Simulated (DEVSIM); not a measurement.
System: W/Ta2O5/p-Si capacitor, at 300 K.

```csv
layer (left to right),material,thickness (nm),Na (cm⁻³)
1,Ta2O5,8.20,-
2,Si,12000,2.2e15
```

Metal gate on the left, work function 4.6 eV. Fixed charge at the semiconductor interface 1.7e11 cm⁻² (in units of +e); no interface traps.

The device is made up for the run: typed textbook-type constants, with dimensions and the other settings drawn at random. Values at 300 K.

```csv
parameter,Ta2O5,Si
gap (eV),4.4,1.124
affinity (eV),3.3,4.05
permittivity,24,11.7
Nc (cm⁻³),-,2.86e19
Nv (cm⁻³),-,3.1e19
```

Model (solved in DEVSIM): 1D Poisson equation in equilibrium, Boltzmann statistics, complete ionisation; no quantum confinement or tunnelling. Metal contacts follow the ideal Schottky-Mott rule: no Fermi-level pinning, no interface dipoles.

The Ta2O5 thickness was swept, all else fixed.

```csv
Ta2O5 thickness (μm),capacitance of the dielectric stack (μF/cm²)
0.0033,6.44
0.0045,4.72
0.0057,3.73
0.007,3.04
0.0082,2.59
0.0098,2.17
```

From the first row to the last the capacitance of the dielectric stack goes from 6.44 to 2.17.
